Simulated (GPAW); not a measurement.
Troubleshooting GPAW: a failed run on Mg6MnSb (Amm2, 8 atoms in the cell). The aim is a self-consistent single point with DFT PBEsol, plane waves, GPAW PAW datasets PBEsol (made by gpaw-setup).

Cell that was meant: a = 5.0642 Å, b = 6.2477 Å, c = 6.2477 Å, α = 60.65°, β = 90.00°, γ = 90.00°.

Part of the input:

```python
atoms.set_initial_magnetic_moments([0.0, 0.0, 0.0, 0.0, 0.0, 0.0, 4.0, 0.0])

calc = GPAW(spinpol=True,
            mode=PW(30),
            xc='PBEsol',
            kpts={'size': (4, 3, 3), 'gamma': True},
            occupations={'name': 'methfessel-paxton', 'width': 0.136, 'order': 0},
```

Log, with long lists cut:

```
Input parameters:
  convergence: {forces: 0.001}
  kpts: {gamma: True,
         size: (4, 3, 3)}
  maxiter: 100
  mode: {ecut: 30.0,
         name: pw}
  nbands: -14
  occupations: {name: methfessel-paxton,
                order: 0,
                width: 0.136}
  spinpol: True
  symmetry: {symmorphic: False,
             tolerance: 0.0005}
  xc: PBEsol

   [... lines left out ...]
  Backend: pulay
  Linear mixing parameter: 0.05
  old densities: 5
  Damping of long wavelength oscillations: 50

Hamiltonian:
  XC and Coulomb potentials evaluated on a 14*16*16 grid
  External potential:
    NoExternalPotential

XC parameters: PBEsol with 2 nearest neighbor stencil

Number of atoms: 8
Number of atomic orbitals: 70
Number of bands in calculation: 61
Number of valence electrons: 90
Bands to converge: occupied

Density initialized from atomic densities
  61 bands from LCAO basis set

Atomic positions and initial magnetic moments

Positions:
   0 Mg     0.000000   -1.616763    6.272908    ( 0.0000,  0.0000,  0.0000)
   1 Mg     0.000000    1.616763    6.272908    ( 0.0000,  0.0000,  0.0000)
   2 Mg     0.000000    0.000000    3.598771    ( 0.0000,  0.0000,  0.0000)
   3 Mg     2.532080   -1.611590    4.471096    ( 0.0000,  0.0000,  0.0000)
   4 Mg     2.532080    1.611590    4.471096    ( 0.0000,  0.0000,  0.0000)
   5 Mg     2.532080   -0.000000    1.809362    ( 0.0000,  0.0000,  0.0000)
   6 Mn     0.000000    0.000000    9.002051    ( 0.0000,  0.0000,  4.0000)
   7 Sb     2.532080    0.000000    7.243488    ( 0.0000,  0.0000,  0.0000)

Unit cell:
           periodic     x           y           z      points  spacing
  1. axis:    yes    5.064160    0.000000    0.000000     7     0.7235
  2. axis:    yes    0.000000    3.154660    5.392710     8     0.6807
  3. axis:    yes    0.000000   -3.154660    5.392710     8     0.6807

  Lengths:   5.064160   6.247656   6.247656
  Angles:   60.654075  90.000000  90.000000

Effective grid spacing dv^(1/3) = 0.7272

Traceback (most recent call last):
   [... frames left out ...]
numpy.linalg.LinAlgError: The leading minor of order 64 of B is not positive definite. The factorization of B could not be completed and no eigenvalues or eigenvectors were computed.

The above exception was the direct cause of the following exception:

Traceback (most recent call last):
   [... frames left out ...]
ValueError: Too few plane waves or grid points
```

Problem. Read the log: what does the program object to, and what is the fix?

Solution. The fault is an energy in the wrong unit; here the program stops on it instead of giving results. To fix it, convert the value to the unit that the key expects. The program stopped with an error.

The sound input it was made from differs as follows (other fixes are possible):
```diff
-            mode=PW(30),
+            mode=PW(800),
```

With that input, the run converged in 24 iterations: free energy E − TS (from the program's reference atoms) -25.8289 eV; Fermi level (on the code's own zero) 4.83 eV; pressure -1.40 GPa; largest force (vector length) 0.086 eV/Å; size of the cell's spin moment 3.67 μB (DFT PBEsol, plane waves, GPAW PAW datasets PBEsol (made by gpaw-setup)).

On the sound input: the starting cell comes from a database of computed structures (which also holds hypothetical and non-ambient phases and stackings), without a prior relaxation at this level. Spin-orbit coupling is off. With one magnetic atom in the cell only a parallel order is possible. Without a gap this mesh is coarse (it stands for a supercell whose shortest vector is 19 Å).
